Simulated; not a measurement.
Response to strain in CsSnI3

Consider CsSnI3 in the cubic perovskite structure (space group Pm-3m, No. 221; a = 6.271 Å). Axes: x, y, z lie along the cube axes.

Strains are applied to the cell and any free atomic positions relax; under biaxial strain the out-of-plane vector relaxes too.

The values are results of PBE, spin-orbit coupling left out, earlier PAW set, not measurements.

Base values:

- Band gap: 0.45 eV

Task: The aim is a band gap between 0.95 eV and 1.02 eV. Which of these changes reaches it?
A) uniaxial strain ε_yy = +2.47 %
B) biaxial strain +1.25 %, plane normal [110], relaxed out of plane
C) isotropic strain +5.36 %

Result: C, isotropic strain +5.36 %. It gives 1.00 eV; biaxial strain +1.25 %, plane normal [110], relaxed out of plane gives 0.49 eV; uniaxial strain ε_yy = +2.47 % gives 0.45 eV. Changes not listed may reach it too

With I present, leaving out spin-orbit coupling can change the band edges. Stability against distortions was not tested. Many cubic perovskites are stable only at high temperature; tilts and polar distortions were not tested.
